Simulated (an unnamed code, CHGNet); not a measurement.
For CsCl-type FeAl, the machine-learned potential CHGNet-r²SCAN (trained on r²SCAN data) gives:

- lattice parameter a = 2.846 Å
- TO(Γ) frequency = 145 cm⁻¹
- formation enthalpy = -0.188 eV/atom

Q: What does r²SCAN in the unnamed code (plane waves, PAW) give for the same quantities?

A: 
- lattice constant a: 2.843 Å (drops by 0.1 %)
- zone-centre TO phonon frequency: 368 cm⁻¹ (increases by 150 %)
- formation enthalpy: -0.069 eV/atom (moves by +0.119 eV/atom)

For comparison: lattice constant a 2.910 Å (measured, room temperature, no zero-point or thermal correction; as tabulated in Liu et al. (2023), doi:10.1107/s2414314623010659); formation enthalpy -0.260 eV/atom (measured, 298 K, copied from a table, unchecked, not corrected to a static lattice; as tabulated in Wang et al. (2021), doi:10.1038/s41598-021-94550-5).

Changes are worked out from the printed values.

Unless a cell is named, each level is at its own relaxed cell (CHGNet-r²SCAN 11.53, r²SCAN 11.49 Å³/atom).

The crystal itself was run without spin with r²SCAN. Semilocal functionals usually put a ferromagnetic state of FeAl lower, so the r²SCAN values here, the formation enthalpy above all, are those of the non-magnetic state and not of the functional's likely ground state.

With CHGNet-r²SCAN the CsCl-type cell is held by symmetry: it has imaginary phonons at X, M and R, so it is dynamically unstable at that level.

The unnamed code's density-functional and Hartree–Fock values are scalar-relativistic unless marked +SOC, with PAW data made under PBE.

The unnamed code is a program for electronic structure.
